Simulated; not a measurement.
**TiAl3: response to strain**

Start from TiAl$_{3}$ (space group I4/mmm, No. 139).

```xyz
4
Lattice="-1.9229 1.9229 4.3100 1.9229 -1.9229 4.3100 1.9229 1.9229 -4.3100" Properties=species:S:1:pos:R:3 pbc="T T T"
Al     0.0000     0.0000     4.3100
Al     0.0000     1.9229     2.1550
Al     1.9229     0.0000     2.1550
Ti     0.0000     0.0000     0.0000
```

Cartesian axes are those of the cell as printed.

Strains are applied to the cell and any free atomic positions relax; under biaxial strain the out-of-plane vector relaxes too.

Level of theory: PBE, PAW, cutoff 420 eV, without spin-orbit coupling.

Candidates:
(a) biaxial strain +1.91 %, plane normal [001], relaxed out of plane
(b) biaxial strain −2.43 %, plane normal [001], relaxed out of plane
(c) biaxial strain +4.03 %, plane normal [001], relaxed out of plane
(d) tensor shear ε_xz = +2.49 %
(e) isotropic strain −1.20 %

Notes on the quantities. energy relative to the base: free energy F.

Order them by energy relative to the base, highest first.

(c) biaxial strain +4.03 %, plane normal [001], relaxed out of plane (+37 meV/atom), (b) biaxial strain −2.43 %, plane normal [001], relaxed out of plane (+16 meV/atom), (d) tensor shear ε_xz = +2.49 % (+11 meV/atom), (a) biaxial strain +1.91 %, plane normal [001], relaxed out of plane (+8.9 meV/atom), (e) isotropic strain −1.20 % (+7.1 meV/atom)

Without a gap, meshes like the base's 17×17×17 leave anisotropic stresses uncertain by several tenths of a GPa, and small strain energies with them. Whether these cells are dynamically stable was not tested. All final runs are without spin polarisation.
